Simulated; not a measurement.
Here is the system:

Host crystal: monolayer 1H MoS2, with a band gap (PBE, scalar-relativistic without spin-orbit coupling).

End structure of OH on monolayer 1H MoS2, one in a 1x1 cell, started at the site 'top S':

```xyz
5
Lattice="3.1847 0.0000 0.0000 -1.5923 2.7580 0.0000 0.0000 0.0000 22.5000" Properties=species:S:1:pos:R:3 pbc="T T T"
Mo     0.0000     1.8387    11.2500
S      1.5945     0.9614    12.8089
S      1.5938     0.9157     9.6704
O      1.3522     1.4842    14.5454
H      2.1626     1.1153    14.9641
```

Set-up: 5 atoms; mesh 6x6x1; 0.01 eV smearing; dipole correction on; 1 atoms held, the rest relaxed; no symmetry held; spin-polarised, ending with about 0.1 μB a cell, a value that depends on the mesh; orders that need a larger cell were not tried, no spin-orbit, no U, no dispersion correction. The slab shows no gap over 0.04 eV on its mesh. At the end it is bonded to S. In PBE it is, or lies within 0.03 eV of, the lowest of the starts that converged.

A negative adsorption energy means that the adsorbate is more stable on the surface than in its reference.

Task: What work function of the top face does PBE run with an electronic-structure code give?

Result: 4.44 eV

Task: What change of the step from the bottom to the top vacuum level, against the clean slab does PBE give?

Result: -0.67 eV

Task: Give the adsorption energy against H2O(g) − ½ H2(g) at the level PBE.

Result: 2.29 eV
